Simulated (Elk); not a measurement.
## One base run on TmSi₂ (P6/mmm, 3 atoms in the cell) and variants with one or two settings moved

```xyz
3
Lattice="4.0800 0.0000 0.0000 -2.0400 3.5333 0.0000 0.0000 0.0000 3.8579" Properties=species:S:1:pos:R:3 pbc="T T T"
Tm     0.0000     0.0000     0.0000
Si     2.0400     1.1778     1.9290
Si     0.0000     2.3556     1.9290
```
Moments meant for the start (each program seeds them in its own way; μB, in the order of the atoms Tm Si Si): 2.0 0.0 0.0.

Base run A: LDA (PW92), all-electron FP-LAPW, Elk's shipped species files, APW+lo basis with extra local orbitals (Elk), self-consistent single point.

Its settings: spinpol = true; rgkmax = 8; stype = 1; swidth = 0.00367493 Ha; ngridk = 5 5 5; reducebf = 0.8; gmaxvr = 14 1/bohr; nxlo = 2; lorbcnd = true; rmtscf = 0.95; lmaxi = 3; nempty = 10 per atom; maxscl = 100; bfcmt = [[0.0, 0.0, -1.0], [0.0, 0.0, 0.0], [0.0, 0.0, 0.0]].

The starting cell comes from a database of computed structures (which also holds hypothetical and non-ambient phases and stackings), without a prior relaxation at this level. With one magnetic atom in the cell only a parallel order is possible. With U or open f shells several self-consistent states can exist. The f electrons are in the valence without U or exact exchange, which can misplace them near the Fermi level. Spin-orbit terms, which matter for f shells, are left out. Values depend on the basis (sphere radii, cutoffs, local orbitals), which need not be converged.

ΔE is the total energy (no entropy term) per atom less that of run A. 

Run A gave: size of the net moment (μB/atom) 0.33; basis size 516.

Runs:
- B: lattice scaled by 1.015; rgkmax: 8 → 6.2
- C: parallel starting moments (3 0 0 μB); bfcmt: [[0.0, 0.0, -1.0], [0.0, 0.0, 0.0], [0.0, 0.0, 0.0]] → [[0.0, 0.0, -1.5], [0.0, 0.0, 0.0], [0.0, 0.0, 0.0]]
- D: swidth: 0.00367493 Ha → 0.0183747 Ha
- E: gmaxvr: 14 1/bohr → 8.6 1/bohr
- F: rgkmax: 8 → 5.66
- H: lmaxi: 3 → 4
- I: ngridk: 5 5 5 → default; autokpt: default → true; radkpt: default → 30 bohr (this picks the same 5 5 5 mesh as in A, so it is no test of k-point convergence)
- J: lmaxapw: default → 9

Problem. What does run D change against A?

Solution. The total energy goes up by 29.9 meV/atom and the size of the net moment goes from 0.33 to 0.39 μB/atom.

```csv
run,ΔE (meV/atom),size of the net moment (μB/atom),basis size
A,0.00,0.33,516
B,165.9,0.36,371
C,-0.86,0.33,516
D,29.9,0.39,516
E,0.13,0.33,516
F,298.3,0.35,326
H,-0.31,0.33,516
I,0.00,0.33,516
J,-0.36,0.33,516
```
